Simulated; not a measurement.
The parent structure is ScCuO2 (space group P6_3/mmc, No. 194; a = 3.203 Å, c = 11.284 Å).

Modification: the cell is scaled by 0.9680 in all directions, atoms relaxed at fixed cell.

Levels (PAW): PBEsol (420 eV, without spin-orbit coupling); r2SCAN (500 eV, scalar-relativistic without spin-orbit coupling); HSE06 (420 eV, no spin-orbit coupling).

At the geometry relaxed with PBEsol, these levels gave the following band gaps, in shuffled order: (a) 2.32 eV, (b) 2.57 eV, (c) 3.60 eV.

Problem. Match each gap to its level.

Solution. (a) PBEsol; (b) r2SCAN; (c) HSE06.

Single points use the geometry relaxed with PBEsol. HSE06 was sampled on its mesh, a few special points and the semilocal edge points, so its gap is an upper bound. The cells carry an imposed strain or load. Whether these cells are dynamically stable was not tested. No Hubbard U is applied. All final runs are without spin polarisation.
